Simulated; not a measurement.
The reference is C (space group R-3m, No. 166; a = 2.455 Å, c = 10.047 Å (hexagonal axes); layered, stacked along the Cartesian z axis).

Method: plane-wave PAW DFT at the r2SCAN+rVV10 level (unnamed code 500 eV), no SOC, earlier PAW set.

Base values:

```
Item                  Result
-------------------  -------
Lattice parameter a  2.455 Å
```

It is then changed as follows: Ru takes the place of C on all its sites; the structure is relaxed again.

Tabulated Pauling electronegativity and covalent radius: C 2.55, 0.76 Å; Ru 2.20, 1.46 Å.

Task: Predict the new lattice parameter a.

Result: The lattice parameter a increases by 0.225 Å to 2.680 Å.

Stability against distortions was not tested. As relaxed here, Ru is a hypothetical phase, not in the database extracts checked. The base started in C2/m and relaxed to R-3m at this level. All final runs are without spin polarisation. Ru changed shape or symmetry markedly on relaxing and may have left the parent's structure type.
